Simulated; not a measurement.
The starting structures come from a database of crystals and need not be the phases stable at ambient conditions.

Tunnelling through a barrier is set by its complex band structure: the current falls as exp(−2κd) with the smallest κ.

Data:

```xyz
12
Lattice="5.5996 0.0000 0.0000 0.0000 8.5152 0.0000 0.0000 1.8348 3.5010" Properties=species:S:1:pos:R:3 pbc="T T T"
Sr     4.5201     5.6995     0.3600
Sr     1.0795     4.6505     3.1410
Sr     1.7203     7.9908     1.3905
Sr     3.8793     2.3593     2.1105
H      4.9869     8.8536     0.9383
H      0.6127     1.4964     2.5627
H      2.1871     4.8366     0.8122
H      3.4125     5.5134     2.6888
N      4.2723     8.1947     1.2836
N      1.3273     2.1553     2.2174
N      1.4725     5.4955     0.4669
N      4.1271     4.8545     3.0341
```

Space group of this cell: Pnma. The cell is taken as given; by PBEsol its mean pressure is -1.4 GPa.

Transport runs along the normal of the first two printed cell vectors.

The gap is the functional's own, uncorrected, and κ follows it; spin-orbit coupling is left out. Mid-gap values are interpolated between the computed energies.

Q: Predict the band gap and the smallest decay constant κ at mid-gap from PBEsol.

A: Gap 1.90 eV on a 6×8×8 mesh; κ = 0.182 1/Å, at the zone centre.
